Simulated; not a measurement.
Here is the system:

End structure of Cl on the 1x1 (111) surface of fcc Al, one in a 1x1 cell, started at the site 'bridge Al-Al (span 2.9 Å)':

```xyz
5
Lattice="2.8581 0.0000 0.0000 -1.4290 2.4752 0.0000 0.0000 0.0000 26.5000" Properties=species:S:1:pos:R:3 pbc="T T T"
Al     0.0000     1.6501     9.7631
Al     1.4290     0.8251    12.1036
Al    -0.0001     0.0000    14.4808
Al     0.0066     1.6539    16.7452
Cl     1.4383     0.8304    18.5077
```

Set-up: 5 atoms, 7.0 Å thick at the start under the adsorbate (four layers, thin: gaps, levels and work functions are the slab's own, and the adsorbate also shifts the Fermi level of the whole slab, so that the work function's change isn't that of the surface dipole alone and can differ much from a thick crystal's); mesh 12x12x1; 0.1 eV smearing; dipole correction on; 2 atoms held, the rest relaxed; start symmetry kept, larger cells not searched; no spin, no spin-orbit, no U, no dispersion correction. At the end it is bonded to 3 Al. In PBE it is, or lies within 0.03 eV of, the lowest of the starts that converged.

A negative adsorption energy means that the adsorbate is more stable on the surface than in its reference.

Question: What adsorption energy against ½ Cl2(g) does PBE give?

Answer: -0.88 eV

Question: Give the work function of the top face at the level PBE.

Answer: 4.28 eV

Question: Give the change of the step from the bottom to the top vacuum level, against the clean slab at the level PBE.

Answer: 0.077 eV

Question: Estimate the change of the work function that PBE returns for this input.

Answer: 0.25 eV
